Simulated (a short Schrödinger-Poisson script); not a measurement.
Stack: gated Al0.25Ga0.75N/GaN polarisation-induced gas, at 77 K.

```
layer       material  thickness (nm)  Na (cm⁻³)
-----  -------------  --------------  ---------
1      Al0.25Ga0.75N              15          -
2                GaN            6000       1e14
```

The device is made up for the run: typed textbook-type constants, with dimensions and the other settings drawn at random. Al0.25Ga0.75N: permittivity 9.35, conduction-band edge (eV) 0.336, gap (eV) 3.91, electron mass (mₑ) 0.23, Nv at 300 K (cm⁻³) 4.6e19. GaN: permittivity 9.5, conduction-band edge (eV) 0, gap (eV) 3.43, Nv at 300 K (cm⁻³) 4.6e19.

Channel valleys (confinement mass, in-plane density-of-states mass, number): Γ 0.2, 0.2, 1. At the gate the conduction-band edge of layer 1 lies 1.17 eV − eVg above the Fermi level of the channel; the field vanishes at the back. Sheet of polarisation charge: +1.2e13 e/cm² at 15 nm from the gate. The barrier under the gate holds no holes. Gaps are held at their typed values at every temperature. Mesh 0.08 nm at interfaces.

From a short Schrödinger-Poisson script (our own, NumPy): 1D Poisson equation in equilibrium, electrons quantum, Hartree plus LDA exchange-correlation (BenDaniel-Duke, 40 states a valley, the channel's in-plane mass for all, wave functions free to enter the barrier), parabolic valleys, classical holes, full ionisation, no traps, pinning or gate leakage.

Problem. List the lowest subbands of each valley and their electrons at Vg = 0.5 V.

Solution. 
| valley | subband | energy from the Fermi level (meV) | electrons (cm⁻²) | share (%) |
|---|---|---|---|---|
| Γ | 0 | -110.4 | 9.22e12 | 93.7 |
| Γ | 1 | -4.3 | 5.91e11 | 6.0 |
| Γ | 2 | 21.3 | 2.20e10 | 0.2 |

All electrons: 9.84e12 cm⁻².
